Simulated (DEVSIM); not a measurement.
Device: Pd/Ta2O5/n-Si capacitor, at 300 K.

| layer (left to right) | material | thickness (nm) | Nd (cm⁻³) |
|---|---|---|---|
| 1 | Ta2O5 | 3.50 | - |
| 2 | Si | 17000 | 1.2e15 |

Metal gate on the left, work function 5.2 eV. Fixed charge at the semiconductor interface 2.7e10 cm⁻² (in units of +e); no interface traps.

This is a model device: material constants are rounded textbook-type values typed into the input, and sizes, dopings and lifetimes were drawn at random. Values at 300 K.

```tsv
parameter	Ta2O5	Si
gap (eV)	4.4	1.124
affinity (eV)	3.3	4.05
permittivity	24	11.7
Nc (cm⁻³)	-	2.86e19
Nv (cm⁻³)	-	3.1e19
```

DEVSIM, 1D Poisson equation in equilibrium, Boltzmann statistics, complete ionisation; no quantum confinement or tunnelling. Metal contacts follow the ideal Schottky-Mott rule: no Fermi-level pinning, no interface dipoles.

### Question
Tabulate band edges, carrier densities and field at 0.5 V on the gate.

### Answer
Energies count from the Fermi level of the right contact; mesh points crowd at the junctions.

| x (μm) | Ec (eV) | Ev (eV) | n (cm⁻³) | p (cm⁻³) | field (V/cm) |
|---|---|---|---|---|---|
| 0.000 | 1.400 | -3.000 | < 1e2 | < 1e2 | -7700 |
| 0.001194 | 1.399 | -3.001 | < 1e2 | < 1e2 | -7700 |
| 0.002562 | 1.398 | -3.002 | < 1e2 | < 1e2 | -7700 |
| 0.003668 | 0.647 | -0.477 | 3.9e8 | 3.0e11 | -12000 |
| 0.006691 | 0.644 | -0.480 | 4.4e8 | 2.6e11 | -12000 |
| 0.01285 | 0.637 | -0.487 | 5.8e8 | 2.0e11 | -11000 |
| 0.02770 | 0.620 | -0.504 | 1.1e9 | 1.1e11 | -11000 |
| 0.08540 | 0.559 | -0.565 | 1.2e10 | 9.9e9 | -10000 |
| 0.2029 | 0.453 | -0.671 | 6.9e11 | 1.7e8 | -7900 |
| 0.4864 | 0.303 | -0.821 | 2.3e14 | 510000 | -2900 |
| 1.171 | 0.261 | -0.863 | 1.2e15 | 98000 | -15 |
| 3.830 | 0.261 | -0.863 | 1.2e15 | 97000 | ≈ 0 |
| 9.061 | 0.261 | -0.863 | 1.2e15 | 97000 | ≈ 0 |
| 13.71 | 0.261 | -0.863 | 1.2e15 | 97000 | ≈ 0 |
| 16.00 | 0.261 | -0.863 | 1.2e15 | 97000 | ≈ 0 |
| 16.59 | 0.261 | -0.863 | 1.2e15 | 97000 | ≈ 0 |
| 16.83 | 0.261 | -0.863 | 1.2e15 | 97000 | ≈ 0 |
| 16.93 | 0.261 | -0.863 | 1.2e15 | 97000 | ≈ 0 |
| 16.98 | 0.261 | -0.863 | 1.2e15 | 97000 | ≈ 0 |
| 17.00 | 0.261 | -0.863 | 1.2e15 | 97000 | ≈ 0 |
| 17.00 | 0.261 | -0.863 | 1.2e15 | 97000 | ≈ 0 |
| 17.00 | 0.261 | -0.863 | 1.2e15 | 97000 | ≈ 0 |
